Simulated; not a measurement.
Starting structure for CO on the 1x1 (110) surface of 3C silicon carbide (cut with top plane C + Si), one in a 2x2 cell, started at the site 'hollow Si'.

Host crystal: 3C silicon carbide, with a band gap (PBE, scalar-relativistic without spin-orbit coupling).

```yaml
crystal:
  lattice:
    - [6.19426, 0.00000, 0.00000]
    - [0.00000, 8.76000, 0.00000]
    - [0.00000, 0.00000, 27.00000]
  atoms:
    - { symbol: C, position: [0.00000, 0.36841, 0.35704] }
    - { symbol: C, position: [0.00000, 0.86841, 0.35704] }
    - { symbol: C, position: [0.50000, 0.36841, 0.35704] }
    - { symbol: C, position: [0.50000, 0.86841, 0.35704] }
    - { symbol: Si, position: [0.25000, 0.27125, 0.36602] }
    - { symbol: Si, position: [0.25000, 0.77125, 0.36602] }
    - { symbol: Si, position: [0.75000, 0.27125, 0.36602] }
    - { symbol: Si, position: [0.75000, 0.77125, 0.36602] }
    - { symbol: C, position: [0.25000, 0.11854, 0.41341] }
    - { symbol: C, position: [0.25000, 0.61854, 0.41341] }
    - { symbol: C, position: [0.75000, 0.11854, 0.41341] }
    - { symbol: C, position: [0.75000, 0.61854, 0.41341] }
    - { symbol: Si, position: [0.00000, 0.99658, 0.41191] }
    - { symbol: Si, position: [0.00000, 0.49658, 0.41191] }
    - { symbol: Si, position: [0.50000, 0.99658, 0.41191] }
    - { symbol: Si, position: [0.50000, 0.49658, 0.41191] }
    - { symbol: C, position: [0.00000, 0.37268, 0.47117] }
    - { symbol: C, position: [0.00000, 0.87268, 0.47117] }
    - { symbol: C, position: [0.50000, 0.37268, 0.47117] }
    - { symbol: C, position: [0.50000, 0.87268, 0.47117] }
    - { symbol: Si, position: [0.25000, 0.24764, 0.47189] }
    - { symbol: Si, position: [0.25000, 0.74764, 0.47189] }
    - { symbol: Si, position: [0.75000, 0.24764, 0.47189] }
    - { symbol: Si, position: [0.75000, 0.74764, 0.47189] }
    - { symbol: C, position: [0.25000, 0.12267, 0.52883] }
    - { symbol: C, position: [0.25000, 0.62267, 0.52883] }
    - { symbol: C, position: [0.75000, 0.12267, 0.52883] }
    - { symbol: C, position: [0.75000, 0.62267, 0.52883] }
    - { symbol: Si, position: [0.00000, 0.99762, 0.52811] }
    - { symbol: Si, position: [0.00000, 0.49762, 0.52811] }
    - { symbol: Si, position: [0.50000, 0.99762, 0.52811] }
    - { symbol: Si, position: [0.50000, 0.49762, 0.52811] }
    - { symbol: C, position: [0.00000, 0.36850, 0.58659] }
    - { symbol: C, position: [0.00000, 0.86850, 0.58659] }
    - { symbol: C, position: [0.50000, 0.36850, 0.58659] }
    - { symbol: C, position: [0.50000, 0.86850, 0.58659] }
    - { symbol: Si, position: [0.25000, 0.24654, 0.58809] }
    - { symbol: Si, position: [0.25000, 0.74654, 0.58809] }
    - { symbol: Si, position: [0.75000, 0.24654, 0.58809] }
    - { symbol: Si, position: [0.75000, 0.74654, 0.58809] }
    - { symbol: C, position: [0.25000, 0.11836, 0.64296] }
    - { symbol: C, position: [0.25000, 0.61836, 0.64296] }
    - { symbol: C, position: [0.75000, 0.11836, 0.64296] }
    - { symbol: C, position: [0.75000, 0.61836, 0.64296] }
    - { symbol: Si, position: [0.00000, 0.02120, 0.63398] }
    - { symbol: Si, position: [0.00000, 0.52120, 0.63398] }
    - { symbol: Si, position: [0.50000, 0.02120, 0.63398] }
    - { symbol: Si, position: [0.50000, 0.52120, 0.63398] }
    - { symbol: C, position: [0.00000, 0.11836, 0.71407] }
    - { symbol: O, position: [0.00000, 0.11836, 0.75667] }
```

Calculation: PBE (plane waves to 420 eV, PAW).

Slab: 50 atoms, 7.7 Å thick at the start under the adsorbate (thin: gaps and levels are the slab's own); k 3x3x1, smearing 0.01 eV, dipole-corrected; 24 atoms held, the rest relaxed; start symmetry kept, larger cells not searched; no spin, no spin-orbit, no U, no dispersion correction. Held atoms (counted from 1): 1, 2, 3, 4, 5, 6, 7, 8, 9, 10, 11, 12, 13, 14, 15, 16, 17, 18, 19, 20, 21, 22, 23, 24.

### Question
Which atoms move most when this structure relaxes, how far, and what energy is gained?

### Answer
the energy falls by 1.53 eV. At the end it is bonded to Si. In PBE it is, or lies within 0.03 eV of, the lowest of the starts that converged. Moves over a fifth of the largest (Å, atoms counted from 1):

```json
[
 {"atom": "O50", "Δx": "0.00", "Δy": "-2.50", "Δz": "-0.50"},
 {"atom": "C49", "Δx": "0.00", "Δy": "-2.23", "Δz": "-0.46"}
]
```

Path of the relaxation:

| step | E − E_final (eV) |
|---|---|
| 1 | 1.533 |
| 4 | 0.681 |
| 6 | 0.437 |
| 9 | 0.266 |
| 12 | 0.168 |
| 15 | 0.042 |
| 17 | 0.003 |
| 22 | 0.000 |
